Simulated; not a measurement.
MoS2 (P-3m1, No. 164, 12 atoms in the cell: a slab of four S–Mo–S layers with vacuum between its periodic images; start mp-1027525; a measured phase of this formula has another space group), treated with r²SCAN (plane waves, PAW).

Numerical settings: plane-wave cutoff 560 eV, 12×12×1 k mesh (along the axes of the cell as run), Fermi–Dirac smearing 0.01 eV, no spin polarisation, scalar-relativistic PAW data made under PBE.

Cell (relaxed at this level):

```cif
data_Mo4S8
_chemical_formula_sum 'Mo4 S8'
_space_group_name_H-M_alt 'P 1'
_space_group_IT_number 1
_cell_length_a 3.18451
_cell_length_b 3.18451
_cell_length_c 34.71980
_cell_angle_alpha 90.000
_cell_angle_beta 90.000
_cell_angle_gamma 120.000
loop_
_space_group_symop_operation_xyz
  'x, y, z'
loop_
_atom_site_label
_atom_site_type_symbol
_atom_site_fract_x
_atom_site_fract_y
_atom_site_fract_z
_atom_site_occupancy
Mo1 Mo 0.66667 0.33333 0.90635 1
Mo2 Mo 0.33333 0.66667 0.09365 1
Mo3 Mo 0.66667 0.33333 0.28071 1
Mo4 Mo 0.33333 0.66667 0.71929 1
S1 S 0.33333 0.66667 0.95107 1
S2 S 0.66667 0.33333 0.04893 1
S3 S 0.33333 0.66667 0.32541 1
S4 S 0.66667 0.33333 0.67459 1
S5 S 0.66667 0.33333 0.76401 1
S6 S 0.33333 0.66667 0.23599 1
S7 S 0.66667 0.33333 0.13836 1
S8 S 0.33333 0.66667 0.86164 1
```

Problem. Estimate the band gap, smallest direct gap on the k points sampled and Γ–Γ gap that the calculation returns.

Solution. 
band gap: 1.22 eV
smallest direct gap on the k points sampled: 1.73 eV
Γ–Γ gap: 2.42 eV

Note: the gaps are those of a four-layer film, not of bulk MoS2. The level has no dispersion term, so the spacing of the layers within the film can rest on weak binding.

Spin–orbit coupling is not included.

Static lattice: no zero-point or thermal effects.

Cost on a shared machine: about 110 core-seconds (a rough figure).

A start named mp-… is a Materials Project structure, which need not be a measured phase.

The program is a first-principles code.
